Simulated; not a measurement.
The parent structure is Au in the fcc (Cu type) structure (space group Fm-3m, No. 225; a = 4.0477 Å; relaxed with 0.1 eV smearing).

Structures relaxed with LDA (PAW; 420 eV plane waves; scalar-relativistic without spin-orbit coupling).

Base:

Simulated powder pattern, Cu Kα1, λ = 1.54056 Å (kinematic, ideal powder, no thermal factors, no anomalous dispersion; the 10 strongest lines at most, above 2 %, up to 2θ = 90°):

| 2θ (°) | I/Imax (%) | hkl |
|---|---|---|
| 38.49 | 100 | (111) |
| 44.74 | 49 | (200) |
| 65.13 | 33 | (220) |
| 78.27 | 40 | (311) |
| 82.48 | 12 | (222) |

It is then changed as follows: every lattice vector is shortened by 2.00 %; the atoms relax in the strained cell.

**Question.** Where do the lines fall after the change?

**Answer.** 
Simulated powder pattern, Cu Kα1, λ = 1.54056 Å (kinematic, ideal powder, no thermal factors, no anomalous dispersion; the 10 strongest lines at most, above 2 %, up to 2θ = 90°):

| 2θ (°) | d (Å) | I/Imax (%) | hkl |
|---|---|---|---|
| 39.31 | 2.290 | 100 | (111) |
| 45.71 | 1.983 | 49 | (200) |
| 66.63 | 1.402 | 33 | (220) |
| 80.19 | 1.196 | 40 | (311) |
| 84.55 | 1.145 | 12 | (222) |

The indices refer to the base's conventional cell; one index is shown for lines that coincide.

No phonon test of stability was made.
